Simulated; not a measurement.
Worked sum: formation energy of Al2BN3 (Cmc2₁) from the elements

Subject: the formation energy of Al2BN3 (Cmc2₁) from the elements. Reaction: B (R-3m) + 2 Al (fcc) + 3/2 N2 (gas) → Al2BN3 (Cmc2₁). A negative value means that the right-hand side lies lower. The value is per atom of the solid.

Al2BN3 (Cmc2₁), 12 atoms in the cell; this is a structure built by hand that this text hasn't matched to a measured one. Conventional cell: a = 8.901 Å, b = 5.117 Å, c = 4.680 Å, α = 90.00°, β = 90.00°, γ = 90.00°.

Setting: static, neutral cells (PAW) whose structures rest at the PBE level. The program runs with its PAW set soft_1. Other levels take these structures. The lattices are those relaxed with PBE, so at other levels the solids can be strained. A dispersion term (D3(BJ), or D4 for r2SCAN) was computed beside these levels and is taken off wherever the name lacks it.

Total energies of the cells in eV, at zero smearing width. They compare only within one column; the weights balance every element.

| cell | atoms | weight | r2SCAN |
|---|---|---|---|
| Al2BN3 (Cmc2₁) | 12 | +6 | -4799.86831 |
| B (R-3m) | 12 | −1 | -1878.64557 |
| Al (fcc) | 1 | −24 | -540.40807 |
| N2 (gas) | 2 | −18 | -769.62317 |

r2SCAN: 6 × (-4799.86831) − (-1878.64557) − 24 × (-540.40807) − 18 × (-769.62317) = -97.554 eV; dividing by 72 atoms gives -1.35 eV/atom.

What follows from the r2SCAN value: A formula unit of Al2BN3 has 6 atoms, so it forms with -1.3549 × 6 = -8.129 eV, or -784.3 kJ/mol at 96.485 kJ/mol per eV.
